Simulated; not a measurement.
Consider the following.

```yaml
crystal:
  lattice:
    - [3.20856, 0.00000, 0.00000]
    - [0.00000, 3.20856, 0.00000]
    - [1.60428, -1.60428, 1.56464]
  atoms:
    - { symbol: Mo, position: [0.00000, 0.00000, 0.00000] }
```

No spin polarisation.

The values are results of PBE, spin-orbit coupling left out, not measurements. Γ-centred 29×29×29 mesh, Fermi–Dirac width 0.1 eV.

**Question.** Predict the band gap, in-plane stress and space group.

**Answer.** 
- Band gap: zero
- Mean in-plane stress (compression positive): -7.2 GPa
- Space group: I4/mmm (No. 139)

The cells carry an imposed strain or load. Stability against distortions was not tested. All final runs are without spin polarisation. The cell was made from Mo in the bcc (W type) structure (space group Im-3m, No. 229) by this change: biaxial strain +1.50 %, plane normal [001], relaxed out of plane.
